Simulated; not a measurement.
An input (plane-wave PAW DFT at the PBEsol level (420 eV), scalar-relativistic without spin-orbit coupling):

Input:
```yaml
crystal:
  lattice:
    - [0, 2.6352438923, 2.6352438923]
    - [2.6352438923, 0, 2.6352438923]
    - [2.6352438923, 2.6352438923, 0]
  atoms:
    - { symbol: Zn, position: [0, 0, 0] }
    - { symbol: Se, position: [0.5, 0.5, 0.5] }
basis: { ecutwfc: 420, ecutrho_ratio: 4, xc_grid: 2, fft_grid_basis: typed }
kpoints: { mp_grid: { grid: [15, 15, 15] } }
hamiltonian:
  xc: pbesol
  dispersion: none
  pseudopotentials: { kind: paw }
scf: { occupations: { method: fermi_dirac, width: 0.05 }, convergence: { dr2_threshold: 0.0000000002 } }
output: { forces: true, stress: true }
```

**Question.** Which symmetry and how many k-points will the program report, and about how many plane waves at Γ?

**Answer.** Space group Fm-3m (ITA 225) with 48 operations, k-points 120 of 3375, and 725 plane waves at Γ.

No phonon test of stability was made. The base started in Pnma and relaxed to Fm-3m at this level. All final runs are without spin polarisation. The cell is ZnSe in the rock salt structure (space group Fm-3m, No. 225; a hypothetical phase, not in the database extracts checked).
